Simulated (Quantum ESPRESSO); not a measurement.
## Variants of one calculation on the (100) slab of TePb (cut from a parent of space group no. 225; 8 atoms in the cell)

```yaml
crystal:
  lattice:
    - [4.69513, 0.00000, 0.00000]
    - [0.00000, 4.69513, 0.00000]
    - [0.00000, 0.00000, 21.81270]
  atoms:
    - { symbol: Pb, position: [0.00000, 0.00000, 0.27507] }
    - { symbol: Pb, position: [0.50000, 0.50000, 0.42502] }
    - { symbol: Pb, position: [0.00000, 0.00000, 0.57498] }
    - { symbol: Pb, position: [0.50000, 0.50000, 0.72493] }
    - { symbol: Te, position: [0.00000, 0.00000, 0.42502] }
    - { symbol: Te, position: [0.50000, 0.50000, 0.27507] }
    - { symbol: Te, position: [0.00000, 0.00000, 0.72493] }
    - { symbol: Te, position: [0.50000, 0.50000, 0.57498] }
```

Base run A: PBE, GBRV 1.5 ultrasoft (PBE) pseudopotentials (Quantum ESPRESSO 7.5), self-consistent single point.

Its settings: ecutwfc = 40 Ry; ecutrho = 200 Ry; occupations = smearing; smearing = mp; degauss = 0.019992 Ry; mixing_mode = local-TF; potentials = {Pb: pb_pbe_v1.uspp.F.UPF, Te: te_pbe_v1.uspp.F.UPF}; K_POINTS = automatic 7 7 1 0 0 0; tefield = true; dipfield = true; edir = 3; emaxpos = 0.97; eopreg = 0.05; eamp = 0; conv_thr = 1e-10 Ry; mixing_beta = 0.3.

The starting cell comes from a database of computed structures (which also holds hypothetical and non-ambient phases and stackings), without a prior relaxation at this level. The slab is cut from that crystal, and its faces are unrelaxed. Its lattice was rescaled in the plane by a random factor within 2.5 % of one. Spin-orbit coupling is off. Spin polarisation is off, though cut faces can carry moments; a gap of a slab can lie between surface states. The Γ-centred 7 × 7 mesh skips the zone-edge point (1/2, 0), onto which the band edges of bulk PbTe at L project, so the gaps on the mesh are likely wider than the slab's true gap.

ΔF is the free energy per atom less that of run A. A dash stands where there is no value to compare (another energy zero or no entropy term, no result, no spin, no clean gap, or a mesh too coarse for one). Absolute energies have different zeros for different potentials, functionals, Hubbard and dispersion terms and are not compared across them.

```csv
run,change,ΔF (meV/atom),largest force (eV/Å),gap on the mesh (eV),k-points
A,base,0.00,0.475,1.251,25
B,vacuum of 12 angstrom (first run: 12 Å),0.00,0.475,1.251,25
C,ecutrho: 200 Ry → 160 Ry,-3.9,0.466,1.252,25
D,nbnd: default → 44,0.00,0.475,1.251,25
E,vacuum of 18 angstrom (first run: 12 Å); tefield: true → default; dipfield: true → default; edir: 3 → default; emaxpos: 0.97 → default; eopreg: 0.05 → default; eamp: 0 → default; and 1 further keys,0.01,0.475,1.252,10
F,vdw_corr: default → grimme-d3; dftd3_version: default → 4; dftd3_threebody: default → false [PBE-D3(BJ)],–,0.543,1.251,25
G,diago_david_ndim: default → 3,0.00,0.475,1.251,25
H,vacuum of 27.8 angstrom (first run: 12 Å); tefield: true → default; dipfield: true → default; edir: 3 → default; emaxpos: 0.97 → default; eopreg: 0.05 → default; eamp: 0 → default; assume_isolated: default → 2D; tstress: default → true,0.01,0.475,1.252,10
```

Run F against A: The largest force goes from 0.475 to 0.543 eV/Å and the gap on the mesh stays at 1.251 eV.

Run C against A: The free energy goes down by 3.9 meV/atom, the largest force hardly changes (0.475 to 0.466 eV/Å) and the gap on the mesh moves little (1.251 to 1.252 eV).

Run E against A: The free energy is nearly the same (within 1 meV/atom), the largest force stays at 0.475 eV/Å and the gap on the mesh moves little (1.251 to 1.252 eV).
